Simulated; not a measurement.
# A computed series for LaAlO3: response to strain

The reference is LaAlO3 in the cubic perovskite structure (space group Pm-3m, No. 221).

```xyz
5
Lattice="3.8124 0.0000 0.0000 0.0000 3.8124 0.0000 0.0000 0.0000 3.8124" Properties=species:S:1:pos:R:3 pbc="T T T"
La     0.0000     0.0000     0.0000
Al     1.9062     1.9062     1.9062
O      0.0000     1.9062     1.9062
O      1.9062     1.9062     0.0000
O      1.9062     0.0000     1.9062
```

Cartesian axes are those of the cell as printed.

Strains are applied to the cell and any free atomic positions relax; under biaxial strain the out-of-plane vector relaxes too.

Level of theory: Kohn–Sham DFT with the PBE functional, run with PAW and 420 eV plane waves, spin-orbit coupling left out.

```tsv
case	band gap	volume per atom	gap character
base	3.50 eV	11.08 Å³	indirect, R → Γ
biaxial strain −0.78 %, plane normal [001], relaxed out of plane	3.34 eV	10.98 Å³	indirect, A → Γ
biaxial strain +1.30 %, plane normal [001], relaxed out of plane	3.26 eV	11.26 Å³	indirect, A → Γ
biaxial strain −0.60 %, plane normal [110], relaxed out of plane	3.45 eV	10.98 Å³	indirect, T → Γ
biaxial strain +2.04 %, plane normal [111], relaxed out of plane	3.37 eV	11.44 Å³	indirect, T → Γ
isotropic strain −2.23 %	3.62 eV	10.36 Å³	indirect, R → Γ
uniaxial strain ε_zz = −1.94 %	3.34 eV	10.87 Å³	indirect, A → Γ
```

No phonon test of stability was made. Many cubic perovskites are stable only at high temperature; tilts and polar distortions were not tested. k-point labels follow each cell's own Brillouin zone.
